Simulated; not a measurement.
Structures of equal composition on the (0001) surface of wurtzite CdSe (Cd plane on top): 2x2 In adatom at H3; 2x2 In adatom at T4. The slabs share one bottom face, and each structure is named by its start. These are constructed structures in small cells; real faces may alloy, dewet or reconstruct in larger ones, and not all known structures of the face are among them. Slabs of about 15 Å with all that they carry, Fermi-Dirac smearing of 0.025 eV. Bottom of the slabs: H caps. Relaxed from the named starts with such symmetry as they have, on meshes of like density; energies extrapolated to zero smearing; no spin-orbit coupling, no U. Spin-polarised runs, if any, are marked in brackets, and their order is one that fits the cell; the others ran without spin. Where a second, spin-polarised start was run, the lower counts.

Host crystal: wurtzite CdSe, with a band gap (PBE, scalar-relativistic without spin-orbit coupling).

The numbers are results of PBE (plane waves to 420 eV, PAW), not measurements.

Task: Put the candidates in order of energy per 1x1 cell, lowest first, for PBE.

Result: 2x2 In adatom at T4 (0.000 eV (1 Cd–In, 1 In–Se bonds broke) [spin, 0.4 μB a cell], no gap over 0.04 eV on the mesh), 2x2 In adatom at H3 (0.064 eV [spin, 1.2 μB a cell], no gap over 0.04 eV on the mesh)
